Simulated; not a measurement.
# PBE against other levels and measurement: L1₂ (Cu3Au-type) Cu3Au

Programs: an electronic-structure code.

For which of these properties of L1₂ (Cu3Au-type) Cu3Au does PBE miss the measurement, in which direction and by how much: lattice constant a, formation enthalpy?

PBE is well off the measurement for the lattice constant a (+0.80 %).  It also gives too weak a formation enthalpy (+0.033 eV/atom): small in absolute terms, but nearly half of the measured value.

| property | PBE | LDA | PBEsol | HSE06 | reference | PBE less reference |
|---|---|---|---|---|---|---|
| equilibrium lattice constant a (Å) | 3.780 | 3.671 | 3.713 | 3.773 | 3.75* | +0.80 % |
| bulk modulus B0 (GPa) | 142 | 191 | 171 | – | – | – |
| cohesive energy (eV/atom) | 3.45 | 4.55 | 4.03 | – | 3.64* | not scored |
| elastic constant C11 (GPa) | 180 | 240 | 217 | – | – | – |
| elastic constant C44 (GPa) | 64.2 | 84.4 | 78.8 | – | – | – |
| Voigt–Reuss–Hill shear modulus (GPa) | 46.5 | 60.8 | 56.6 | – | – | – |
| enthalpy of formation (eV/atom) | -0.041 | -0.041 | -0.043 | -0.080 | -0.074* | +0.033 eV/atom |

Where no measured value is used, PBE differs from PBEsol by -17.0 % in the bulk modulus; from PBEsol by -17.1 % in the elastic constant C11; from PBEsol by -18.5 % in the elastic constant C44; from PBEsol by -17.8 % in the Voigt–Reuss–Hill shear modulus.

A star marks values at room or unstated temperature without corrections; heat and zero-point motion as a rule enlarge cells and lower moduli and gaps.

The lattice constant a is called against an uncorrected reference, since a correction would as a rule widen the miss or is far smaller.

Not scored: cohesive energy (spin–orbit coupling left out).

The references are measured values: lattice constant a unstated, cohesive energy unstated, formation enthalpy room temperature.

Unless a row names a cell, each level is at its own relaxed cell.

Caveats: hybrids on metals are sensitive to the k mesh and can open a false gap (HSE06). The program's density-functional and Hartree–Fock values are scalar-relativistic unless marked +SOC, with PAW data made under PBE.

References as tabulated in Nepal et al. (2019), arXiv:1905.09348.
